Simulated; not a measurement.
## Worked example: self-consistent single point of Zn2GaCuSe4 (I-42m, 8 atoms in the cell) in the unnamed code

Method: LDA (PW92), PAW files made with PBE (plane waves; the unnamed code).

This input was run:

Unnamed-code input:
```yaml
crystal:
  lattice:
    - [-2.853300, 2.853300, 5.682075]
    - [2.853300, -2.853300, 5.682075]
    - [2.853300, 2.853300, -5.682075]
  atoms:
    - { symbol: Zn, position: [0.750000, 0.250000, 0.500000] }
    - { symbol: Zn, position: [0.250000, 0.750000, 0.500000] }
    - { symbol: Ga, position: [0.500000, 0.500000, 0.000000] }
    - { symbol: Cu, position: [0.000000, 0.000000, 0.000000] }
    - { symbol: Se, position: [0.125900, 0.125900, 0.497500] }
    - { symbol: Se, position: [0.874100, 0.371600, 0.000000] }
    - { symbol: Se, position: [0.628400, 0.628400, 0.502500] }
    - { symbol: Se, position: [0.371600, 0.874100, 0.000000] }
basis:
  ecutwfc: 420.0
kpoints:
  mp_grid: { grid: [3, 3, 3] }
hamiltonian:
  xc: lda
  pseudopotentials: { paw: { folder: ./paw }, kind: paw }
scf:
  occupations: { method: fermi_dirac, width: 0.02 }
output:
  forces: true
  eigenvalues: true
  stress: true
```

Output (repeated stretches shortened):

```
WARN dft: RAYON_NUM_THREADS=1 ignored (pool sized by the plan → 1); use --threads N
Pseudopotentials: kind: paw
Pseudopotential: Zn, paw, valence charge 12
Pseudopotential: Ga, paw, valence charge 13
Pseudopotential: Cu, paw, valence charge 19
Pseudopotential: Se, paw, valence charge 16
Crystal: 8 atoms, lattice volume = 185.038 Å³
Basis set: ecut = 420 eV, 3611 PW (Γ)
Bands: 72, of which v1, the nominal top of the filled ones, is band 60 counted from 1 (59 counted from 0)
Symmetry: 8 space group operations
Space group: I-42m (ITA 121), of the structure as read, at distance tolerance 5.7e-5 Å
k-points: 6 of 27 (time reversal used)
PAW frozen core: Zn, regenerated for the run's functional, and the local potential with it
PAW frozen core: Ga, regenerated for the run's functional, and the local potential with it
PAW frozen core: Cu, regenerated for the run's functional, and the local potential with it
PAW frozen core: Se, regenerated for the run's functional, and the local potential with it
Initial density: superposition of atomic densities (chi_scale 0.1, normalization cell, long waves kept (reshape's long-wave potential 0.01 eV rms))
Initial wavefunctions: pseudopotential atomic-orbital guess
Eigensolver: davidson
Functional: x = slater, c = lda
SCF iter   1: F=—  HF=-38293.778330 eV  |F-HF|=—  |Δ(HF+E_count)|=         —  Δρ=5.56e-2  dr2=4.09e0  ethr=3.10e-3  ⟨swp⟩=6.0  Hψ=1549  notcnv=0
all-band conjugate gradients solve this SCF's bands
preconditioner: auto → Resta (q_TF=auto, 2.538 Å⁻¹)
SCF iter   2: F=—  HF=-38292.726409 eV  |F-HF|=—  |Δ(HF+E_count)|=    1.05e0  Δρ=2.97e-2  dr2=9.03e-1  ethr=3.10e-3  ⟨swp⟩=2.7  Hψ=707  notcnv=0  defer=31
SCF iter   3: F=—  HF=-38292.584043 eV  |F-HF|=—  |Δ(HF+E_count)|=   1.42e-1  Δρ=2.13e-2  dr2=6.42e-1  ethr=7.52e-4  ⟨swp⟩=2.0  Hψ=899  notcnv=0  defer=31
SCF iter   4: F=—  HF=-38292.429265 eV  |F-HF|=—  |Δ(HF+E_count)|=   1.55e-1  Δρ=1.22e-2  dr2=1.62e-1  ethr=5.35e-4  ⟨swp⟩=2.3  Hψ=898  notcnv=0  defer=34
SCF iter   5: F=—  HF=-38292.414947 eV  |F-HF|=—  |Δ(HF+E_count)|=   1.43e-2  Δρ=4.24e-3  dr2=2.05e-2  ethr=1.35e-4  ⟨swp⟩=2.0  Hψ=692  notcnv=0  defer=34
SCF iter   6: F=—  HF=-38292.414369 eV  |F-HF|=—  |Δ(HF+E_count)|=   5.77e-4  Δρ=7.83e-4  dr2=1.30e-3  ethr=1.71e-5  ⟨swp⟩=2.0  Hψ=652  notcnv=0  defer=34
SCF iter   7: F=—  HF=-38292.414083 eV  |F-HF|=—  |Δ(HF+E_count)|=   2.86e-4  Δρ=4.94e-4  dr2=5.18e-4  ethr=1.08e-6  ⟨swp⟩=2.0  Hψ=703  notcnv=0  defer=34
SCF iter   8: F=—  HF=-38292.414170 eV  |F-HF|=—  |Δ(HF+E_count)|=   8.65e-5  Δρ=2.29e-4  dr2=8.80e-5  ethr=4.32e-7  ⟨swp⟩=2.2  Hψ=614  notcnv=0  defer=34
SCF iter   9: F=—  HF=-38292.414125 eV  |F-HF|=—  |Δ(HF+E_count)|=   4.49e-5  Δρ=6.38e-5  dr2=8.72e-6  ethr=7.34e-8  ⟨swp⟩=2.0  Hψ=734  notcnv=0  defer=34
SCF iter  10: F=—  HF=-38292.414128 eV  |F-HF|=—  |Δ(HF+E_count)|=   3.35e-6  Δρ=3.90e-5  dr2=2.10e-6  ethr=7.27e-9  ⟨swp⟩=2.0  Hψ=494  notcnv=0  defer=34
SCF iter  11: F=—  HF=-38292.414129 eV  |F-HF|=—  |Δ(HF+E_count)|=   7.20e-7  Δρ=5.58e-6  dr2=3.09e-8  ethr=8.33e-11  ⟨swp⟩=9.3  Hψ=2271  notcnv=0
SCF iter  12: F=—  HF=-38292.414129 eV  |F-HF|=—  |Δ(HF+E_count)|=   5.77e-8  Δρ=1.72e-5  dr2=3.28e-7  ethr=2.57e-11  ⟨swp⟩=4.2  Hψ=1537  notcnv=0
SCF iter  13: F=-38292.414129 eV  HF=-38292.414129 eV  |F-HF|=1.79e-9  |Δ(HF+E_count)|=   4.93e-8  Δρ=1.76e-6  dr2=3.05e-9  ethr=2.57e-11  ⟨swp⟩=2.2  Hψ=1575  notcnv=0
SCF 1 converged in 13 iterations: F = -38292.414129 eV  dr2 = 3.05e-9
SCF converged after 13 iterations
Free energy (F): -38292.414129 eV
Harris-Foulkes:  -38292.414129 eV  (|F-HF|=1.79e-9)
Internal energy: -38292.414074 eV  (E = F + TS)
E sigma→0 (E₀):  -38292.414102 eV
Entropy (-TS):   -0.000054 eV (-0.007 meV/atom)
Fermi energy:    6.919190 eV
--- Per-component energies (eV) ---
  E_band       = -2208.198725
  E_kinetic    = 1110.227152
  E_local      = -22978.801730  (includes V_loc(G=0)·N_el)
  E_nonlocal   = 1055.008374
  E_hartree    = 10999.445214
  E_xc         = -622.500292
  E_vxc        = -606.157345  (∫ρ·V_xc dr)
  E_paw        = -15501.978378  (= ΣΔE_a)
  E_vpaw       = -2787.364643  (= ΣTr[D̂ρ^β])
  E_aug_tail   = -0.001219  (compensation charges beyond the density's cutoff)
  E_ewald      = -12367.975065
  E_core_change = 14.161869  (= ΣΔE_core)
  E_smearing   = -0.000054  (= −TS)
  E_closure    = -0.000000  (closes the sum)
  Σ components = -38292.414129   (vs F -38292.414129, Δ=0.00e0)
--- Forces (eV/Å), atoms counted from 1 ---
  atom   1  Zn    -0.00000000     0.00000000     0.00000000
  atom   2  Zn    -0.00000000    -0.00000000     0.00000000
  atom   3  Ga     0.00000000     0.00000000     0.00000000
  atom   4  Cu     0.00000000     0.00000000     0.00000000
  atom   5  Se    -0.05951674    -0.05951674     0.04624475
  atom   6  Se    -0.05951674     0.05951674    -0.04624475
  atom   7  Se     0.05951674     0.05951674     0.04624475
  atom   8  Se     0.05951674    -0.05951674    -0.04624475
  max |Σ_I F_I| component: 1.39e-17 eV/Å
--- Stress (GPa, compression-positive) ---
       -5.367752       0.000000       0.000000
        0.000000      -5.367752       0.000000
       -0.000000      -0.000000      -5.445374
  P = ⅓ Tr σ = -5.3936 GPa (-53.936 kbar)
  The stress holds the Pulay correction. Without it, at fixed plane waves, as pw.x and ABINIT print it: P = -5.4300 GPa
--- Band table (eV; the first three rows and the last of 6) ---
  k-point 0: bands = ["-103.6413", "-61.5071", "-61.4711", "-61.4711", "-40.9052", "-40.9050", "-40.9049", "-40.9049", "-40.8946", "-40.8945", "-40.8945", "-40.8945", "-40.8716", "-40.8716", "-40.8714", "-40.8714", "-40.8315", "-40.8315", [...]
  k-point 1: bands = ["-103.6413", "-61.5071", "-61.4711", "-61.4711", "-40.9051", "-40.9050", "-40.9050", "-40.9049", "-40.8946", "-40.8946", "-40.8946", "-40.8945", "-40.8716", "-40.8715", "-40.8715", "-40.8714", "-40.8315", "-40.8315", [...]
  k-point 2: bands = ["-103.6413", "-61.5071", "-61.4711", "-61.4711", "-40.9051", "-40.9050", "-40.9050", "-40.9049", "-40.8946", "-40.8946", "-40.8945", "-40.8945", "-40.8716", "-40.8716", "-40.8715", "-40.8715", "-40.8316", "-40.8315", [...]
  k-point 5: bands = ["-103.6413", "-61.5071", "-61.4711", "-61.4711", "-40.9051", "-40.9049", "-40.9049", "-40.9049", "-40.8947", "-40.8946", "-40.8945", "-40.8944", "-40.8716", "-40.8716", "-40.8715", "-40.8715", "-40.8316", "-40.8315", [...]
```

The run converged in 13 iterations.

The starting cell comes from a database of computed structures (which also holds hypothetical and non-ambient phases and stackings), without a prior relaxation at this level. Spin polarisation is off. With a pressure of about -5 GPa the cell is away from its equilibrium volume at this level. The unnamed code's pressure includes its estimate of the finite-basis (Pulay) stress.
